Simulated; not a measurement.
The reference is ZrSe2 in the CdI2 type structure (space group P-3m1, No. 164; a = 3.6598 Å, c = 5.8412 Å; layered, stacked along the Cartesian z axis; relaxed with 0.1 eV smearing). Axes: x lies along a and z along c of the hexagonal cell.

Method: plane-wave PAW DFT at the PBEsol-D3(BJ) level (unnamed code 420 eV), no SOC. At this level the base is a semimetal, its bands overlapping by 0.39 eV, whereas real ZrSe2 is a semiconductor; the response to strain is that of the semimetallic state.

For the base:

* **Pressure**: 0.0 GPa
* **Shortest interatomic distance**: 265.5 pm

Modification: uniaxial strain ε_zz = +1.00 %, all other strain components held at zero, atoms relaxed at fixed cell.

Problem. Predict the new pressure, energy relative to the base, largest internal atomic displacement and shortest interatomic distance.

Solution. The pressure (mean of the normal stresses, compression positive) goes from zero to -0.3 GPa; the energy increases by 0.6 meV/atom; the largest internal atomic displacement comes out as 0.013 Å; the shortest interatomic distance goes up by 0.21 pm (265.5 pm → 265.8 pm).

Stability against distortions was not tested. All final runs are without spin polarisation.
